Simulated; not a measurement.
## A hop of interstitial Cu in rock-salt TaC, neutral cell

Defect migration in rock-salt TaC: interstitial Cu, neutral cell. These are PBE, PAW (plane waves to 420 eV) values and carry that method's errors.

Cell of 64 host sites held at the relaxed PBE lattice; a 3×3×3 k-point mesh shifted by half a step; Fermi-Dirac width 0.10 eV, spin-restricted; finite-size errors left in. Static, classical nuclei. Spin-orbit coupling is left out. Sites that were not tried may lie lower.

Barriers: single points on a 4×4×4 k-point mesh shifted by half a step at the bands' geometries.

```
Route                                         Start site over the lowest site run (eV)  Hop (Å)  Forward barrier (eV)  Backward barrier (eV)      Neighbours at the start     Neighbours at the saddle                        Saddle order  Forward, on the band's own sampling (eV)
--------------------------------------------  ----------------------------------------  -------  --------------------  ---------------------  ---------------------------  ---------------------------  ----------------------------------  ----------------------------------------
Cu to the next void, host atoms make way                                          0.00     2.24                  2.67                   2.67  4 C at 1.96; 4 Ta at 2.29 Å  2 C at 1.79; 2 Ta at 2.15 Å  not checked, on a symmetry element                                      2.64
```

Paths come from climbing-image nudged elastic band runs.  A band can be held on a symmetry element, so unchecked saddle points there may be too high.
